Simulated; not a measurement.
Start of a relaxation of arsenene on arsenene (facing As atop As, which symmetry holds and which is mostly a maximum against sliding; arsenene a predicted or substrate-bound sheet, here free):

```xyz
4
Lattice="3.5718 0.0000 0.0000 -1.7859 3.0933 0.0000 0.0000 0.0000 24.1500" Properties=species:S:1:pos:R:3 pbc="T T T"
As     0.0000     2.0622     9.0000
As     1.7859     1.0311    10.4000
As     1.7859     1.0311    13.7500
As     0.0000     0.0000    15.1500
```

Level of theory: PBE+D3(BJ) (plane waves to 420 eV, PAW). No spin–orbit coupling. Its k-point mesh 9×9×1, Fermi–Dirac width 0.01 eV. A dipole correction is on.

Held fixed: the whole cell; free forces relaxed under 0.012 eV/Å.

What does it relax into, and how much energy is released?

The energy falls by 0.041 eV, and the end has space group P-3m1, which the start had and the run cannot lower; the largest move of an atom within the cell is 0.209 Å (As2).

```xyz
4
Lattice="3.5718 0.0000 0.0000 -1.7859 3.0933 0.0000 0.0000 0.0000 24.1500" Properties=species:S:1:pos:R:3 pbc="T T T"
As     0.0000     2.0622     8.7928
As     1.7859     1.0311    10.1905
As     1.7859     1.0311    13.9595
As     0.0000     0.0000    15.3572
```
